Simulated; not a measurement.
**Response to strain in Ta**

Consider Ta in the bcc (W type) structure (space group Im-3m, No. 229; relaxed with 0.1 eV smearing).

```yaml
crystal:
  lattice:
    - [-1.66023, 1.66023, 1.66023]
    - [1.66023, -1.66023, 1.66023]
    - [1.66023, 1.66023, -1.66023]
  atoms:
    - { symbol: Ta, position: [0.00000, 0.00000, 0.00000] }
```

Cartesian axes are those of the cell as printed.

Strains are applied to the cell and any free atomic positions relax.

All numbers come from an electronic-structure code, PBE, PAW, cutoff 420 eV, no spin-orbit coupling.

Notes on the quantities. pressure: mean of the normal stresses, compression positive; energy relative to the base: free energy F.

| variant | pressure | energy relative to the base | shortest interatomic distance | space group |
|---|---|---|---|---|
| base | 0.0 GPa | 0 meV/atom | 2.876 Å | Im-3m (No. 229) |
| uniaxial strain ε_xx = +1.11 % | -2.1 GPa | +1.8 meV/atom | 2.886 Å | I4/mmm (No. 139) |
| uniaxial strain ε_yy = +1.26 % | -2.4 GPa | +2.3 meV/atom | 2.888 Å | I4/mmm (No. 139) |
| tensor shear ε_yz = −0.86 % | 0.0 GPa | +1.2 meV/atom | 2.859 Å | Fmmm (No. 69) |

Stability against distortions was not tested. The final runs are not spin-polarised.
